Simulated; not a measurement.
## A computed series for BaZrO3: response to strain

Base system: BaZrO$_{3}$ in the cubic perovskite structure (space group Pm-3m, No. 221; a = 4.227 Å). Axes: x, y, z lie along the cube axes.

Strains are applied to the cell and any free atomic positions relax; under biaxial strain the out-of-plane vector relaxes too.

Level of theory: PBE, PAW, 420 eV (no SOC).

Candidates:
(a) uniaxial strain ε_zz = −2.08 %
(b) isotropic strain +3.52 %
(c) isotropic strain −0.80 %
(d) biaxial strain +3.17 %, plane normal [110], relaxed out of plane
(e) tensor shear ε_xz = +0.82 %

Before the change:

```
Quantity              Result
-------------------  -------
Smallest direct gap  3.40 eV
```

Q: Order them by smallest direct gap, highest first.

A: (c) isotropic strain −0.80 % (3.43 eV), (a) uniaxial strain ε_zz = −2.08 % (3.34 eV), (e) tensor shear ε_xz = +0.82 % (3.32 eV), (b) isotropic strain +3.52 % (3.22 eV), (d) biaxial strain +3.17 %, plane normal [110], relaxed out of plane (3.01 eV)

Gaps are Kohn–Sham eigenvalue differences; semilocal functionals usually give less than the measured gap. No phonon test of stability was made.
